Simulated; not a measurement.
A self-consistent single point of Pt₃Ti (P4mm, 4 atoms in the cell) with the unnamed code

Computed with PBE, PAW files (plane waves; the unnamed code).

Input as run:

Unnamed-code input:
```yaml
crystal:
  lattice:
    - [3.93960000, 0.00000000, 0.00000000]
    - [0.00000000, 3.93960000, 0.00000000]
    - [0.00000000, 0.00000000, 3.93960000]
  atoms:
    - { symbol: Ti, position: [0.00000000, 0.00000000, 0.01269200] }
    - { symbol: Pt, position: [0.00000000, 0.50000000, 0.50000000] }
    - { symbol: Pt, position: [0.50000000, 0.00000000, 0.50000000] }
    - { symbol: Pt, position: [0.50000000, 0.50000000, 0.00000000] }
basis:
  ecutwfc: 420.0
kpoints:
  mp_grid: { grid: [7, 7, 7] }
hamiltonian:
  xc: pbe
  pseudopotentials: { paw: { folder: ./paw }, kind: paw }
scf:
  occupations: { method: gaussian, width: 0.1 }
output:
  forces: true
  eigenvalues: true
  stress: true
```

The program printed (abridged):

```
WARN dft: RAYON_NUM_THREADS=1 ignored (pool sized by the plan → 1); use --threads N
Pseudopotentials: kind: paw
Pseudopotential: Ti, paw, valence charge 12
Pseudopotential: Pt, paw, valence charge 18
Crystal: 4 atoms, lattice volume = 61.144 Å³
Basis set: ecut = 420 eV, 1213 PW (Γ), exchange–correlation on 54×54×54 points (8 copies of the dense FFT grid, shifted against one another)
Bands: 40, of which v1, the nominal top of the filled ones, is band 33 counted from 1 (32 counted from 0)
Symmetry: 8 space group operations
Space group: P4mm (ITA 99), of the structure as read, at distance tolerance 3.9e-5 Å
k-points: 40 of 343 (time reversal used)
Initial density: superposition of atomic densities (chi_scale 0.1, normalization cell, long waves kept (reshape's long-wave potential 0.00 eV rms))
Initial wavefunctions: pseudopotential atomic-orbital guess
Eigensolver: davidson
Functional: x = pbe(κ = 0.804, μ = 0.2195149727645171), c = pbe(β = 0.06672455060314922)
SCF iter   1: F=—  HF=-40088.815891 eV  |F-HF|=—  |Δ(HF+E_count)|=         —  Δρ=3.96e-1  dr2=1.83e2  ethr=3.10e-3  ⟨swp⟩=4.1  Hψ=4824  notcnv=0
all-band conjugate gradients solve this SCF's bands
preconditioner: auto → Kerker (q_TF=auto, 2.763 Å⁻¹)
SCF iter   2: F=—  HF=-40078.882278 eV  |F-HF|=—  |Δ(HF+E_count)|=    9.93e0  Δρ=1.51e-1  dr2=2.96e1  ethr=3.10e-3  ⟨swp⟩=2.4  Hψ=3009  notcnv=0  defer=54
SCF iter   3: F=—  HF=-40077.228547 eV  |F-HF|=—  |Δ(HF+E_count)|=    1.65e0  Δρ=2.16e-2  dr2=1.50e-1  ethr=3.10e-3  ⟨swp⟩=2.4  Hψ=2765  notcnv=0  defer=48
SCF iter   4: F=—  HF=-40077.217229 eV  |F-HF|=—  |Δ(HF+E_count)|=   1.13e-2  Δρ=5.96e-3  dr2=2.83e-2  ethr=2.27e-4  ⟨swp⟩=2.1  Hψ=2956  notcnv=0  defer=49
SCF iter   5: F=—  HF=-40077.213385 eV  |F-HF|=—  |Δ(HF+E_count)|=   3.84e-3  Δρ=2.08e-3  dr2=6.66e-3  ethr=4.29e-5  ⟨swp⟩=2.8  Hψ=2715  notcnv=0  defer=49
SCF iter   6: F=—  HF=-40077.212313 eV  |F-HF|=—  |Δ(HF+E_count)|=   1.07e-3  Δρ=5.61e-4  dr2=4.15e-4  ethr=1.01e-5  ⟨swp⟩=2.6  Hψ=2534  notcnv=0  defer=49
SCF iter   7: F=—  HF=-40077.212261 eV  |F-HF|=—  |Δ(HF+E_count)|=   5.24e-5  Δρ=1.51e-4  dr2=1.13e-5  ethr=6.28e-7  ⟨swp⟩=1.9  Hψ=1776  notcnv=0  defer=49
SCF iter   8: F=—  HF=-40077.212316 eV  |F-HF|=—  |Δ(HF+E_count)|=   5.57e-5  Δρ=4.39e-5  dr2=1.73e-6  ethr=1.71e-8  ⟨swp⟩=2.4  Hψ=2307  notcnv=0  defer=49
SCF iter   9: F=-40077.212316 eV  HF=-40077.212316 eV  |F-HF|=8.07e-8  |Δ(HF+E_count)|=   1.61e-7  Δρ=9.64e-6  dr2=9.80e-8  ethr=1.52e-10  ⟨swp⟩=7.8  Hψ=6067  notcnv=0
SCF 1 converged in 9 iterations: F = -40077.212316 eV  dr2 = 9.80e-8
SCF converged after 9 iterations
Free energy (F): -40077.212316 eV
Harris-Foulkes:  -40077.212316 eV  (|F-HF|=8.07e-8)
Internal energy: -40077.205097 eV  (E = F + TS)
E sigma→0 (E₀):  -40077.208707 eV
Entropy (-TS):   -0.007219 eV (-1.805 meV/atom)
Fermi energy:    21.683265 eV
--- Per-component energies (eV) ---
  E_band       = -580.953042
  E_kinetic    = 2070.085349
  E_local      = -5313.707247  (includes V_loc(G=0)·N_el)
  E_nonlocal   = 668.681847
  E_hartree    = 2040.754926
  E_xc         = -815.359236
  E_vxc        = -962.611301  (∫ρ·V_xc dr)
  E_paw        = -29492.393427  (= ΣΔE_a)
  E_vpaw       = -1124.907434  (= ΣTr[D̂ρ^β])
  E_aug_tail   = 0.003260  (compensation charges beyond the density's cutoff)
  E_ewald      = -9235.270570
  E_smearing   = -0.007219  (= −TS)
  E_closure    = -0.000000  (closes the sum)
  Σ components = -40077.212316   (vs F -40077.212316, Δ=0.00e0)
--- Forces (eV/Å), atoms counted from 1 ---
  atom   1  Ti    -0.00000000     0.00000000    -0.19971242
  atom   2  Pt     0.00000000     0.00000000     0.07764929
  atom   3  Pt     0.00000000     0.00000000     0.07764929
  atom   4  Pt     0.00000000     0.00000000     0.04442389
  max |Σ_I F_I| component: 1.00e-5 eV/Å
--- Stress (GPa, compression-positive) ---
        1.575914       0.000000       0.000000
        0.000000       1.575914       0.000000
        0.000000       0.000000       1.611934
  P = ⅓ Tr σ = 1.5879 GPa (15.879 kbar)
  The stress holds the Pulay correction. Without it, at fixed plane waves, as pw.x and ABINIT print it: P = 1.5125 GPa
--- Band table (eV; the first three rows and the last of 40) ---
  k-point 0: bands = ["-77.3559", "-77.3263", "-77.3233", "-36.5177", "-31.6436", "-31.6436", "-31.6429", "-31.4761", "-31.4747", "-31.4747", "-31.3345", "-31.3345", "-31.3328", "-12.7389", "-12.7386", "-12.7386", "11.7349", "14.5485", "14.8941", [...]
  k-point 1: bands = ["-77.3546", "-77.3263", "-77.3246", "-36.5180", "-31.6352", "-31.6352", "-31.6285", "-31.4769", "-31.4769", "-31.4767", "-31.3479", "-31.3409", "-31.3409", "-12.7438", "-12.7394", "-12.7394", "11.9970", "14.7107", "14.9832", [...]
  k-point 2: bands = ["-77.3513", "-77.3280", "-77.3262", "-36.5187", "-31.6137", "-31.6137", "-31.5887", "-31.4838", "-31.4838", "-31.4780", "-31.3894", "-31.3558", "-31.3558", "-12.7549", "-12.7414", "-12.7414", "12.7335", "15.0774", "15.2118", [...]
  k-point 39: bands = ["-77.3371", "-77.3360", "-77.3322", "-36.5163", "-31.7031", "-31.6256", "-31.6226", "-31.6224", "-31.3800", "-31.3773", "-31.3752", "-31.3374", "-31.3349", "-12.7507", "-12.7490", "-12.7489", "14.4675", "14.6450", "14.6457", [...]
```

The run converged in 9 iterations.

The starting cell has typed, rounded lattice constants, without a prior relaxation at this level. Its lattice was rescaled by up to half a per cent. One atom was moved a little off its site on purpose. Spin-orbit coupling is off. Spin polarisation is off. The unnamed code's pressure includes its estimate of the finite-basis (Pulay) stress.
